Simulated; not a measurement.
Start from SiO$_{2}$ (space group P3_221, No. 154).

```xyz
9
Lattice="5.0222 0.0000 0.0000 -2.5111 4.3494 0.0000 0.0000 0.0000 5.5098" Properties=species:S:1:pos:R:3 pbc="T T T"
Si    -1.1971     2.0735     1.8366
Si     1.3140     2.2759     0.0000
Si     2.3942     0.0000     3.6732
O     -1.0705     3.2385     2.9669
O      0.2417     1.8030     1.1303
O      0.8288     3.6572     4.8035
O      3.3399     0.6922     2.5429
O      1.4406     1.1108     4.3795
O      2.7528     2.5464     0.7063
```

Computed with PBE (plane waves to 420 eV, PAW, no spin-orbit coupling).

For the base:

- Band gap: 5.68 eV
- Density: 2.49 g/cm³
- Shortest interatomic distance: 162.6 pm
- Gap character: indirect, K → Γ

Modification: every O is replaced by Se; the structure is relaxed again.

Tabulated Pauling electronegativity and covalent radius: O 3.44, 0.66 Å; Se 2.55, 1.20 Å.

Question: What happens to the band gap?

Answer: The band gap decreases by 4.01 eV (5.68 eV → 1.67 eV).

Question: What happens to the density?

Answer: The density goes up by 1.39 g/cm³, from 2.49 g/cm³ to 3.88 g/cm³.

Question: How does this affect the shortest interatomic distance?

Answer: The shortest interatomic distance goes up by 69.4 pm (162.6 pm → 232.0 pm).

Question: Predict the new gap character.

Answer: The gap character goes from indirect, K → Γ to indirect, K–Γ (40 % along) → Γ–A (33 % along).

Whether these cells are dynamically stable was not tested. As relaxed here, SiSe2 is a hypothetical phase, not in the database extracts checked.

The program is an electronic-structure code.
